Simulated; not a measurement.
Start of a relaxation of (CdS)13/(CdSe)7 wurtzite (0001) superlattice on CdSe:

```
CELL_PARAMETERS angstrom
      4.38280     0.00000     0.00000
     -2.19140     3.79562     0.00000
      0.00000     0.00000    68.14336
ATOMIC_POSITIONS crystal
  Cd 0.33333 0.66667 0.00000
  S  0.33333 0.66667 0.03659
  Cd 0.66667 0.33333 0.04865
  S  0.66667 0.33333 0.08524
  Cd 0.33333 0.66667 0.09731
  S  0.33333 0.66667 0.13390
  Cd 0.66667 0.33333 0.14596
  S  0.66667 0.33333 0.18255
  Cd 0.33333 0.66667 0.19462
  S  0.33333 0.66667 0.23121
  Cd 0.66667 0.33333 0.24327
  S  0.66667 0.33333 0.27986
  Cd 0.33333 0.66667 0.29193
  S  0.33333 0.66667 0.32852
  Cd 0.66667 0.33333 0.34058
  S  0.66667 0.33333 0.37717
  Cd 0.33333 0.66667 0.38924
  S  0.33333 0.66667 0.42582
  Cd 0.66667 0.33333 0.43789
  S  0.66667 0.33333 0.47448
  Cd 0.33333 0.66667 0.48655
  S  0.33333 0.66667 0.52313
  Cd 0.66667 0.33333 0.53520
  S  0.66667 0.33333 0.57179
  Cd 0.33333 0.66667 0.58385
  S  0.33333 0.66667 0.62044
  Cd 0.66667 0.33333 0.63251
  Se 0.66667 0.33333 0.67199
  Cd 0.33333 0.66667 0.68501
  Se 0.33333 0.66667 0.72449
  Cd 0.66667 0.33333 0.73751
  Se 0.66667 0.33333 0.77699
  Cd 0.33333 0.66667 0.79001
  Se 0.33333 0.66667 0.82948
  Cd 0.66667 0.33333 0.84250
  Se 0.66667 0.33333 0.88198
  Cd 0.33333 0.66667 0.89500
  Se 0.33333 0.66667 0.93448
  Cd 0.66667 0.33333 0.94750
  Se 0.66667 0.33333 0.98698
```

These are PBE (plane waves to 420 eV, PAW) values and carry that method's errors. Spin–orbit coupling is left out. Its k-point mesh 6×6×1, Fermi–Dirac width 0.01 eV.

Held fixed: cell quantities a, b, angles; free forces relaxed under 0.02 eV/Å.

Question: What does it relax into, and how much energy is released?

Answer: The energy falls by 0.314 eV, and the end has space group P3m1, which the start had and the run cannot lower.

```
CELL_PARAMETERS angstrom
      4.38280     0.00000     0.00000
     -2.19140     3.79562     0.00000
      0.00000     0.00000    67.75921
ATOMIC_POSITIONS crystal
  Cd 0.33333 0.66667 0.00039
  S  0.33333 0.66667 0.03848
  Cd 0.66667 0.33333 0.04894
  S  0.66667 0.33333 0.08701
  Cd 0.33333 0.66667 0.09742
  S  0.33333 0.66667 0.13550
  Cd 0.66667 0.33333 0.14593
  S  0.66667 0.33333 0.18403
  Cd 0.33333 0.66667 0.19446
  S  0.33333 0.66667 0.23256
  Cd 0.66667 0.33333 0.24298
  S  0.66667 0.33333 0.28107
  Cd 0.33333 0.66667 0.29148
  S  0.33333 0.66667 0.32958
  Cd 0.66667 0.33333 0.33999
  S  0.66667 0.33333 0.37808
  Cd 0.33333 0.66667 0.38849
  S  0.33333 0.66667 0.42658
  Cd 0.66667 0.33333 0.43699
  S  0.66667 0.33333 0.47508
  Cd 0.33333 0.66667 0.48550
  S  0.33333 0.66667 0.52359
  Cd 0.66667 0.33333 0.53401
  S  0.66667 0.33333 0.57211
  Cd 0.33333 0.66667 0.58252
  S  0.33333 0.66667 0.62061
  Cd 0.66667 0.33333 0.63101
  Se 0.66667 0.33333 0.67082
  Cd 0.33333 0.66667 0.68379
  Se 0.33333 0.66667 0.72356
  Cd 0.66667 0.33333 0.73657
  Se 0.66667 0.33333 0.77632
  Cd 0.33333 0.66667 0.78933
  Se 0.33333 0.66667 0.82908
  Cd 0.66667 0.33333 0.84209
  Se 0.66667 0.33333 0.88183
  Cd 0.33333 0.66667 0.89485
  Se 0.33333 0.66667 0.93459
  Cd 0.66667 0.33333 0.94761
  Se 0.66667 0.33333 0.98737
```
